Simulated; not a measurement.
```xyz
16
Lattice="0.0000 4.2125 4.2125 4.2086 0.0116 4.2009 4.2248 4.2172 -0.0047" Properties=species:S:1:pos:R:3 pbc="T T T"
Al    -0.0019    -0.0043     0.0043
Al     2.1048     2.1004    -0.0110
Ti     2.1914     0.0007     2.1349
Al     4.2106     2.1402     2.0723
Al     0.0030     2.0847     2.1278
Al     2.1048     4.2235     2.1121
Ti     2.1914     2.0776     4.2118
Ti     4.2585     4.1667     4.2583
N      2.0898     2.1211     2.0914
N      4.1611     4.2174     2.0547
C      4.2121     2.1124     4.1988
C      6.3132     4.2449     4.1801
N      2.0779     4.2479     4.1770
N      4.1611     6.3703     4.2076
C      4.2121     4.2262     6.3126
N      6.3108     6.3180     6.3195
```

Calculation: PBE (plane waves to 420 eV, PAW). Scalar-relativistic, without spin–orbit coupling; the runs are not spin-polarised. Its k-point mesh 6×6×6, Fermi–Dirac width 0.05 eV.

The cell above is the relaxed one. Work out from its lattice and positions the composition and order of this alloy cell, and its volume and bond lengths.

A 16-atom cell of (Ti,Al)(N,C) in a slightly distorted rock salt structure, site fractions Ti 0.375, Al 0.625, N 0.625, C 0.375, short-range order -0.07 in the first shell of the mixed sites (0 is random, a negative value favours unlike neighbours), space group Cm at the end.
- volume per atom = 9.34 Å³
- Al–N bonds = 2.083 Å on average, from 2.056 to 2.126 (19)
- Al–C bonds = 2.119 Å on average, from 2.101 to 2.133 (11)
- N–Ti bonds = 2.176 Å on average, from 2.115 to 2.256 (11)
- C–Ti bonds = 2.045 Å on average, from 2.021 to 2.058 (7)
